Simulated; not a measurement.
The reference is Al2O3 in the corundum structure (space group R-3c, No. 167).

```xyz
10
Lattice="2.3869 1.3781 4.3382 -2.3869 1.3781 4.3382 0.0000 -2.7561 4.3382" Properties=species:S:1:pos:R:3 pbc="T T T"
Al     0.0000     0.0000     8.4325
Al     0.0000     0.0000     1.9251
Al     0.0000     0.0000     4.5822
Al     0.0000     0.0000    11.0895
O      0.7301     1.4916     5.4228
O     -1.6568    -0.1136     5.4228
O     -0.7301    -1.4916     7.5919
O     -0.9268     1.3781     7.5919
O      1.6568     0.1136     7.5919
O      0.9268    -1.3781     5.4228
```

Cartesian axes are those of the cell as printed.

Level of theory: PBEsol, PAW, 420 eV (scalar-relativistic without spin-orbit coupling).

Now apply this change: the cell is compressed by 2.25 % along z with no lateral relaxation, atoms relaxed at fixed cell.

Problem. Predict the stress tensor and what it implies for the stiffness.

Solution. Stress of the strained cell less that of the base (GPa, compression positive):
```
   2.91    0.00    0.00
   0.00    2.91    0.00
   0.00    0.00   10.85
```

Then −Δσ_ii/ε with ε = -0.0225 gives secant stiffness values (nonlinear terms included at this strain): C33 ≈ 482 GPa, C13 ≈ 129 GPa and C23 ≈ 129 GPa.

As a check, the harmonic strain energy −½ V₀ Δσ:ε is 6.5 meV/atom; the computed energy rise is 6.5 meV/atom.

No phonon test of stability was made.
